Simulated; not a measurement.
Input and output of a self-consistent single point for a (111) slab of NiSi2 (cut from a parent of space group no. 225; 9 atoms in the cell) (unnamed code).

Computed with PBE (plane waves, PAW; the unnamed code).

The change in words: vacuum of 6 angstrom (first run: 14 Å). Reference geometry:
```
NiSi2
1.0
    3.81397     0.00000     0.00000
    1.90699     3.30300     0.00000
    0.00000     0.00000    21.78519
Ni Si
3 6
Direct
  0.00000   0.00000   0.35705
  0.33333   0.33333   0.50000
  0.66667   0.66667   0.64295
  0.66667   0.66667   0.32132
  0.33333   0.33333   0.39279
  0.00000   0.00000   0.46426
  0.66667   0.66667   0.53573
  0.33333   0.33333   0.60721
  0.00000   0.00000   0.67868
```

Reference input (self-consistent single point, DFT, PBE, plane waves, default PAW files): basis.ecutwfc = 420 eV; kpoints.mp_grid.grid = 9 9 1; hamiltonian.xc = pbe; hamiltonian.pseudopotentials = {kind: paw} (the program's default PAW files); scf.occupations.method = gaussian; scf.occupations.width = 0.1 eV. This run's input differs from it in these lines:

Unnamed-code input:
```diff
@@ -4,13 +4,13 @@
     - [1.90698600, 3.30299600, 0.00000000]
-    - [0.00000000, 0.00000000, 21.78518700]
+    - [0.00000000, 0.00000000, 13.78519800]
   atoms:
-    - { symbol: Ni, position: [0.00000000, 0.00000000, 0.35705400] }
+    - { symbol: Ni, position: [0.00000000, 0.00000000, 0.27409800] }
     - { symbol: Ni, position: [0.33333300, 0.33333300, 0.50000000] }
-    - { symbol: Ni, position: [0.66666700, 0.66666700, 0.64294600] }
-    - { symbol: Si, position: [0.66666700, 0.66666700, 0.32131900] }
-    - { symbol: Si, position: [0.33333300, 0.33333300, 0.39278900] }
-    - { symbol: Si, position: [0.00000000, 0.00000000, 0.46426500] }
-    - { symbol: Si, position: [0.66666700, 0.66666700, 0.53573500] }
-    - { symbol: Si, position: [0.33333300, 0.33333300, 0.60720600] }
-    - { symbol: Si, position: [0.00000000, 0.00000000, 0.67868100] }
+    - { symbol: Ni, position: [0.66666700, 0.66666700, 0.72590200] }
+    - { symbol: Si, position: [0.66666700, 0.66666700, 0.21762500] }
+    - { symbol: Si, position: [0.33333300, 0.33333300, 0.33057100] }
+    - { symbol: Si, position: [0.00000000, 0.00000000, 0.44352700] }
+    - { symbol: Si, position: [0.66666700, 0.66666700, 0.55647300] }
+    - { symbol: Si, position: [0.33333300, 0.33333300, 0.66942100] }
+    - { symbol: Si, position: [0.00000000, 0.00000000, 0.78237500] }
 basis:
```

The program printed (abridged):

```
SCF iter   1: F=—  HF=-21335.572699 eV  |F-HF|=—  |Δ(HF+E_count)|=         —  Δρ=9.14e-3  dr2=1.94e-1  ethr=1.77e-3  ⟨swp⟩=10.0  Hψ=2887  notcnv=0
all-band conjugate gradients solve this SCF's bands
preconditioner: auto → LDOS
SCF iter   2: F=—  HF=-21335.564295 eV  |F-HF|=—  |Δ(HF+E_count)|=   8.40e-3  Δρ=4.43e-3  dr2=2.18e-2  ethr=2.49e-4  ⟨swp⟩=2.6  Hψ=940  notcnv=0  defer=35
   [... lines left out ...]
SCF iter   7: F=—  HF=-21335.561509 eV  |F-HF|=—  |Δ(HF+E_count)|=   2.96e-5  Δρ=4.26e-5  dr2=2.68e-6  ethr=3.06e-8  ⟨swp⟩=2.3  Hψ=943  notcnv=0  defer=30
SCF iter   8: F=—  HF=-21335.561509 eV  |F-HF|=—  |Δ(HF+E_count)|=   5.37e-8  Δρ=7.42e-6  dr2=1.28e-7  ethr=3.44e-9  ⟨swp⟩=2.2  Hψ=802  notcnv=0  defer=30
SCF iter   9: F=—  HF=-21335.561509 eV  |F-HF|=—  |Δ(HF+E_count)|=   5.44e-8  Δρ=9.47e-6  dr2=1.09e-7  ethr=1.28e-10  ⟨swp⟩=13.2  Hψ=2956  notcnv=0
SCF iter  10: F=-21335.561509 eV  HF=-21335.561509 eV  |F-HF|=1.78e-10  |Δ(HF+E_count)|=   7.38e-9  Δρ=7.07e-7  dr2=1.12e-9  ethr=1.28e-10  ⟨swp⟩=4.6  Hψ=1926  notcnv=0
SCF 1 converged in 10 iterations: F = -21335.561509 eV  dr2 = 1.12e-9
Free energy (F): -21335.561509 eV
Internal energy: -21335.538670 eV  (E = F + TS)
E sigma→0 (E₀):  -21335.550089 eV
Entropy (-TS):   -0.022839 eV (-2.538 meV/atom)
Fermi energy:    7.559629 eV
--- Forces (eV/Å), atoms counted from 1 ---
  atom   1  Ni    -0.00000000     0.00000000     0.02404477
  atom   2  Ni     0.00000000     0.00000000     0.00000000
  atom   3  Ni     0.00000000    -0.00000000    -0.02404477
  atom   4  Si     0.00000000     0.00000000     0.40582663
  atom   5  Si    -0.00000000     0.00000000    -0.60509182
  atom   6  Si     0.00000000    -0.00000000    -0.33469740
  atom   7  Si    -0.00000000     0.00000000     0.33469740
  atom   8  Si     0.00000000     0.00000000     0.60509182
  atom   9  Si     0.00000000    -0.00000000    -0.40582663
--- Stress (GPa, compression-positive) ---
       -0.767348      -0.000000       0.000000
       -0.000000      -0.767348       0.000000
        0.000000       0.000000       0.149704
  P = ⅓ Tr σ = -0.4617 GPa (-4.617 kbar)
  The stress holds the Pulay correction. Without it, at fixed plane waves, as pw.x and ABINIT print it: P = -0.4923 GPa
```

The run converged in 10 iterations. Against the reference run the free energy rises by 1.1 meV/atom and the largest force moves little (0.610 to 0.605 eV/Å).

The starting cell has typed, rounded lattice constants, without a prior relaxation at this level. The slab is cut from that crystal, and its faces are unrelaxed. Its lattice was rescaled by up to half a per cent. Spin polarisation is off.
